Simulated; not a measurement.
Consider MgSe in the rock salt structure (space group Fm-3m, No. 225).

```
MgSe
1.0
    0.00000     2.75415     2.75415
    2.75415     0.00000     2.75415
    2.75415     2.75415     0.00000
Se Mg
1 1
Direct
  0.00000   0.00000   0.00000
  0.50000   0.50000   0.50000
```

Cartesian axes are those of the cell as printed.

All numbers come from PBE (PAW; 420 eV plane waves; scalar-relativistic without spin-orbit coupling), earlier PAW set.

Base values:

The volume per atom comes out as 20.89 Å³.

Perturbation: biaxial strain −4.10 %, plane normal [111], relaxed out of plane (Cartesian); in-plane vectors clamped, the third vector and the atoms free.

Task: What happens to the volume per atom?

Result: The volume per atom drops by 1.235 Å³, from 20.89 Å³ to 19.66 Å³.

Whether these cells are dynamically stable was not tested.
